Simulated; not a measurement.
Consider CuI in the zinc blende structure (space group F-43m, No. 216; a = 6.078 Å). Axes: x, y, z lie along the cube axes.

The values are results of PBE (PAW; 420 eV plane waves; no SOC), earlier PAW set, not measurements.

It is then changed as follows: a pure shear with ε_xz = ε_zx = -0.0327, atoms relaxed at fixed cell.

Task: Predict the stress tensor and what it implies for the stiffness.

Result: Stress of the strained cell less that of the base (GPa, compression positive):
```
   0.02    0.00    1.44
   0.00    0.02    0.00
   1.44    0.00    0.02
```

Then −Δσ/γ with γ = 2ε = -0.0654 gives secant stiffness values (nonlinear terms included at this strain): C55 ≈ 22 GPa.

As a check, the harmonic strain energy −½ V₀ Δσ:ε is 8.3 meV/atom; the computed energy rise is 8.2 meV/atom.

Whether these cells are dynamically stable was not tested. All final runs are without spin polarisation.
